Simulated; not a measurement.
zinc-blende GaSb: the defect Ga interstitial

Method: PBE, PAW (plane waves to 420 eV). Set-up: 64-site cell; 2×2×2 shifted k-points; start: void with 4Ga nearest; no spin–orbit coupling; the functional closes the host's gap; finite-size errors of tenths of an eV.

Neighbours after relaxation, in Å: of the Ga atom: Ga 2.81, Ga 2.81, Ga 2.81, Ga 2.81.

Formation energies E_f are those of the neutral cell. Chemical conditions: Ga-rich (Δμ(Ga) = 0.00 eV; only phases computed here count, gases as isolated molecules at 0 K); Sb-rich (Δμ(Ga) = -0.32 eV; only phases computed here count, gases as isolated molecules at 0 K). Reference phases: Ga: alpha gallium.

The name describes the start; the neighbours show where the atoms ended.

```tsv
charge	moment (μB)	largest move off a lattice site (Å)	E_f, Ga-rich (eV)	E_f, Sb-rich (eV)
0†	quenched	0.12	1.34	1.66
```

† Not settled in this cell, so no level is given: charge 0: a level filled in part.

Starting moments that weren't kept: charge 0 began with 1 μB and ended with 0.0.

Only this site and start are given here, so another site may lie lower.
